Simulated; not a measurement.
**GaN: response to strain**

Consider GaN in the zinc blende structure (space group F-43m, No. 216; a = 4.5488 Å). Axes: x, y, z lie along the cube axes.

Strains are applied to the cell and any free atomic positions relax; under biaxial strain the out-of-plane vector relaxes too; under stress the whole cell relaxes.

Level of theory: PBE, PAW, 420 eV (without spin-orbit coupling), earlier PAW set.

Notes on the quantities. energy relative to the base: free energy F.

```csv
change,energy relative to the base,space group,volume per atom,band gap
base,0 meV/atom,F-43m (No. 216),11.77 Å³,1.54 eV
"biaxial strain −0.44 %, plane normal [110], relaxed out of plane",+0.6 meV/atom,Imm2 (No. 44),11.69 Å³,1.57 eV
"biaxial strain −1.01 %, plane normal [111], relaxed out of plane",+3.2 meV/atom,R3m (No. 160),11.58 Å³,1.61 eV
isotropic strain −2.90 %,+53 meV/atom,F-43m (No. 216),10.77 Å³,2.11 eV
isotropic strain −2.10 %,+27 meV/atom,F-43m (No. 216),11.04 Å³,1.95 eV
uniaxial strain ε_xx = −5.93 %,+34 meV/atom,I-4m2 (No. 119),11.07 Å³,1.75 eV
uniaxial strain ε_yy = −4.17 %,+17 meV/atom,I-4m2 (No. 119),11.27 Å³,1.69 eV
uniaxial strain ε_yy = −2.52 %,+6.0 meV/atom,I-4m2 (No. 119),11.47 Å³,1.63 eV
uniaxial strain ε_zz = −1.02 %,+1.0 meV/atom,I-4m2 (No. 119),11.65 Å³,1.58 eV
"uniaxial stress, 0.5 GPa tension along x",+0.1 meV/atom,I-4m2 (No. 119),11.78 Å³,1.53 eV
```

Beyond what the load breaks, stability against distortions was not tested. This is not the structure that GaN has at room temperature and ambient pressure.
